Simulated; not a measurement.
The parent structure is Ta in the bcc (W type) structure (space group Im-3m, No. 229; relaxed with 0.1 eV smearing).

```
CELL_PARAMETERS angstrom
     -1.66023     1.66023     1.66023
      1.66023    -1.66023     1.66023
      1.66023     1.66023    -1.66023
ATOMIC_POSITIONS crystal
  Ta 0.00000 0.00000 0.00000
```

Cartesian axes are those of the cell as printed.

All numbers come from Kohn–Sham DFT with the PBE functional, run with PAW and 420 eV plane waves, no SOC.

For the base:

```
Property                         Value
-----------------------------  -------
Pressure                       0.0 GPa
Shortest interatomic distance  2.876 Å
```

Now apply this change: biaxial strain +0.50 %, plane normal [001], relaxed out of plane (Cartesian); in-plane vectors clamped, the third vector and the atoms free.

How does this affect the out-of-plane strain, pressure and shortest interatomic distance?

The out-of-plane strain amounts to -0.60 %; the pressure (mean of the normal stresses, compression positive) goes from zero to -0.7 GPa; the shortest interatomic distance increases by 0.0038 Å to 2.879 Å.

Stability against distortions was not tested. All final runs are without spin polarisation.
